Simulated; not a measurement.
A user runs the program on a (001) slab of MgF2 (cut from a parent of space group no. 136; 18 atoms in the cell) and asks whether the run is sound. The aim is a self-consistent single point with DFT, revPBE, plane waves, PAW files made with PBE.

Cell that was meant: a = 4.5690 Å, b = 4.5690 Å, c = 21.6194 Å, α = 90.00°, β = 90.00°, γ = 90.00°.

Part of the input:

Input:
```yaml
  lattice:
    - [4.569048, 0.000000, 0.000000]
    - [0.000000, 4.569048, 0.000000]
    - [0.000000, 0.000000, 10.119412]
  atoms:
    - { symbol: Mg, position: [0.500000, 0.500000, 0.123525] }
    - { symbol: Mg, position: [0.000000, 0.000000, 0.274118] }
    - { symbol: Mg, position: [0.500000, 0.500000, 0.424710] }
    - { symbol: Mg, position: [0.000000, 0.000000, 0.575301] }
    - { symbol: Mg, position: [0.500000, 0.500000, 0.725893] }
    - { symbol: Mg, position: [0.000000, 0.000000, 0.876475] }
    - { symbol: F, position: [0.697080, 0.697080, 0.274118] }
    - { symbol: F, position: [0.302920, 0.302920, 0.274118] }
    - { symbol: F, position: [0.802920, 0.197080, 0.123525] }
    - { symbol: F, position: [0.197080, 0.802920, 0.123525] }
    - { symbol: F, position: [0.697080, 0.697080, 0.575301] }
    - { symbol: F, position: [0.302920, 0.302920, 0.575301] }
    - { symbol: F, position: [0.802920, 0.197080, 0.424710] }
    - { symbol: F, position: [0.197080, 0.802920, 0.424710] }
    - { symbol: F, position: [0.697080, 0.697080, 0.876475] }
    - { symbol: F, position: [0.302920, 0.302920, 0.876475] }
    - { symbol: F, position: [0.802920, 0.197080, 0.725893] }
    - { symbol: F, position: [0.197080, 0.802920, 0.725893] }
kpoints:
  mp_grid: { grid: [3, 3, 1] }
hamiltonian:
```

Output (repeated stretches shortened):

```
WARN basis.ecutwfc = 420 eV, the default
WARN dft: RAYON_NUM_THREADS=1 ignored (pool sized by the plan → 1); use --threads N
   [... lines left out ...]
PAW frozen core: F, regenerated for the run's functional, and the local potential with it
Initial density: superposition of atomic densities (neutral atoms: chi_scale 0, normalization atom)
Initial wavefunctions: pseudopotential atomic-orbital guess
Eigensolver: davidson
Functional: x = revpbe(κ = 1.245, μ = 0.2195149727645171), c = pbe(β = 0.06672455060314922)
SCF iter   1: F=—  HF=-21309.447160 eV  |F-HF|=—  |Δ(HF+E_count)|=         —  Δρ=1.26e-1  dr2=2.97e1  ethr=3.10e-3  p=0.000 e·Å  D=2.67e-5 V/Å  ΔV_dip=-0.00 eV  dr2_dipole=5.30e-9  V_vac-E_F(+/−)=-3.29/-2.54 eV  ⟨swp⟩=5.5  Hψ=1399  notcnv=0  defer=3
all-band conjugate gradients solve this SCF's bands
efield: sawtooth ramp at fractional position 0.9500 (placed from the atoms, in the widest stretch of the axis that holds none …
   [... lines left out ...]
WARN: efield: at this solve's end the planar-averaged density reaches 1.49e0 e/Å³ inside the ramp window [0.8512, 0.1488] (bound 1e-5 e/Å³) …
SCF 1 converged in 10 iterations: F = -21301.080967 eV  dr2 = 5.43e-8
Free energy (F): -21301.080967 eV
Internal energy: -21301.080967 eV  (E = F + TS)
E sigma→0 (E₀):  -21301.080967 eV
Fermi energy:    5.003651 eV
Dipole field:    D = -0.000102 V/Å  (p = -0.000119 e·Å, saw-weighted, corrected)
Work function:   Φ+ = withheld (plateau slope 1.9e1 eV/Å)   Φ− = withheld (plateau slope 1.9e1 eV/Å)
Levels:          The Fermi level and band energies are counted from a zero that moves with the ramp; work functions are not
Vacuum region:   at the solve's end the planar-averaged density reaches 1.49e0 e/Å³ inside the ramp window [0.8512, 0.1488] (bound 1e-5 e/Å³)
--- Forces (eV/Å), atoms counted from 1 ---
  atom   1  Mg     0.00000000    -0.00000000    -0.18740022
   [... lines left out ...]
  atom  13  F     -0.03911762     0.03911762     0.02616193
  atom  14  F      0.03911762    -0.03911762     0.02616193
  atom  15  F      0.46133390     0.46133390     0.98279091
  atom  16  F     -0.46133390    -0.46133390     0.98279091
  atom  17  F      0.01984294    -0.01984294     0.18800571
  atom  18  F     -0.01984294     0.01984294     0.18800571
```

Problem. Is anything amiss in this input, and did it matter?

Solution. The run is not sound. The fault is too little vacuum between periodic images. Layers that are a few Å apart interact, so the cell no longer models an isolated surface or sheet. To fix it, widen the vacuum. The run converged in 10 iterations without an error; against the sound input the free energy goes down by 71.6 meV/atom, the largest force goes from 1.499 to 1.180 eV/Å and the gap on the mesh goes from 5.078 to 6.221 eV.

On the sound input: the starting cell comes from a database of computed structures (which also holds hypothetical and non-ambient phases and stackings), without a prior relaxation at this level. The slab is cut from that crystal, and its faces are unrelaxed. Its lattice was rescaled in the plane by a random factor within 2.5 % of one. Spin polarisation is off, though cut faces can carry moments; a gap of a slab can lie between surface states. Forces in this geometry exceed 1 eV/Å.
